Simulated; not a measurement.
A structure of TiS2 on TiS2 on TiS2 on TiS2 on TiS2 (TiS2 octahedral (1T); facing atoms over hollows or bridges) off equilibrium:

```yaml
crystal:
  lattice:
    - [3.37198, 0.00000, 0.00000]
    - [-1.68599, 2.92022, 0.00000]
    - [0.00000, 0.00000, 44.70000]
  atoms:
    - { symbol: S, position: [0.66667, 0.33333, 0.20134] }
    - { symbol: Ti, position: [0.00000, 0.00000, 0.23333] }
    - { symbol: S, position: [0.33333, 0.66667, 0.26532] }
    - { symbol: S, position: [0.00000, 0.00000, 0.33468] }
    - { symbol: Ti, position: [0.33333, 0.66667, 0.36667] }
    - { symbol: S, position: [0.66667, 0.33333, 0.39866] }
    - { symbol: S, position: [0.33333, 0.66667, 0.46801] }
    - { symbol: Ti, position: [0.66667, 0.33333, 0.50000] }
    - { symbol: S, position: [0.00000, 0.00000, 0.53199] }
    - { symbol: S, position: [0.66667, 0.33333, 0.60134] }
    - { symbol: Ti, position: [0.00000, 0.00000, 0.63333] }
    - { symbol: S, position: [0.33333, 0.66667, 0.66532] }
    - { symbol: S, position: [0.00000, 0.00000, 0.73468] }
    - { symbol: Ti, position: [0.33333, 0.66667, 0.76667] }
    - { symbol: S, position: [0.66667, 0.33333, 0.79866] }
```

The numbers are results of PBE+D3(BJ) (plane waves to 420 eV, PAW), not measurements. Spin–orbit coupling is left out; the runs are not spin-polarised. Its k-point mesh 12×12×1, Fermi–Dirac width 0.05 eV. A dipole correction is on.

Problem. What forces act on the atoms (eV/Å, in the order given)?

Solution. 
| atom | Fx | Fy | Fz |
|---|---|---|---|
| S1 | 0.000 | 0.000 | -0.012 |
| Ti2 | 0.000 | 0.000 | 0.070 |
| S3 | 0.000 | 0.000 | 0.009 |
| S4 | 0.000 | 0.000 | -0.012 |
| Ti5 | 0.000 | 0.000 | 0.007 |
| S6 | 0.000 | 0.000 | 0.008 |
| S7 | 0.000 | 0.000 | -0.010 |
| Ti8 | 0.000 | 0.000 | 0.000 |
| S9 | 0.000 | 0.000 | 0.010 |
| S10 | 0.000 | 0.000 | -0.008 |
| Ti11 | 0.000 | 0.000 | -0.007 |
| S12 | 0.000 | 0.000 | 0.012 |
| S13 | 0.000 | 0.000 | -0.009 |
| Ti14 | 0.000 | 0.000 | -0.070 |
| S15 | 0.000 | 0.000 | 0.012 |
